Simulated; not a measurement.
**CH4 on Ru(0001)**

Substrate model: Ru(0001), 3x3 cell, 3 layers, lowest layer fixed; cell 8.1 x 8.1 Å at 60°; about 4 Å thick over the host's atoms, 9 atoms held. Level of theory: PBE-D3(BJ) (plane waves to 420 eV, PAW). k mesh 4 x 4 x 1. The slab states were run without spin polarisation. Slab thickness, cell and mesh are as stated and are not converged limits. Each barrier is the saddle point's height over the relaxed start (climbing-image NEB, finished by a saddle search where needed); no vibrational corrections are included. The saddle order is not shown. The ends were relaxed from one prepared geometry each.

1. CH4 dissociates at its C-H bond, C on Ru and H on Ru (ending with Ru(6)-C(a0), Ru(12)-C(a0), Ru(15)-C(a0), Ru(0)-H(a1), Ru(3)-H(a1), Ru(9)-H(a1)): the path holds the step and a further gradual relaxation: its top lies 0.60 eV over the relaxed start, the energy is near 0.00 eV before the rise and 0.00 eV after the fall, and the fully relaxed end lies at -0.39 eV (the top comes from a saddle search, the energies along the path from an unfinished band). The reagent first adsorbs with -0.20 eV.
2. CH4 dissociates at its C-H bond, C on Ru and H on Ru (ending with Ru(6)-C(a0), Ru(12)-C(a0), Ru(15)-C(a0), Ru(0)-H(a1), Ru(3)-H(a1), Ru(9)-H(a1)): the path holds the step and a further gradual relaxation: its top lies 0.60 eV over the relaxed start, the energy is near 0.00 eV before the rise and -0.02 eV after the fall, and the fully relaxed end lies at -0.39 eV (the top comes from a saddle search, the energies along the path from an unfinished band).
3. The adsorbed fragment of CH4 loses a further H (ending with Ru(9)-H(a2), Ru(12)-H(a2), Ru(15)-H(a4), Ru(18)-H(a2)), starting from the product of an earlier step (CH4 dissociates at its C-H bond, C on Ru and H on Ru (to a Ru site 2.7 Å from the first)): barrier 0.46 eV forward and 0.58 eV back, reaction energy -0.12 eV.
4. The adsorbed fragment of CH4 loses a further H (ending with Ru(6)-H(a3), Ru(18)-H(a3), Ru(24)-H(a3)), starting from the product of an earlier step (CH4 dissociates at its C-H bond, C on Ru and H on Ru (to a Ru site 2.7 Å from the first)): the path is no single step: it dips on the way, to -0.14 eV against the start (images of the band, not relaxed states; only the highest image climbs, so other tops are lower bounds), and its highest point lies 0.43 eV over the start, 0.43 eV over the lowest state before it and 0.58 eV over the lowest state after it; reaction energy between the relaxed ends -0.07 eV (the top comes from a saddle search, the energies along the path from an unfinished band).

A negative sign marks an exothermic change. Adsorption energies are against the free molecule and the surface state that the step starts from.
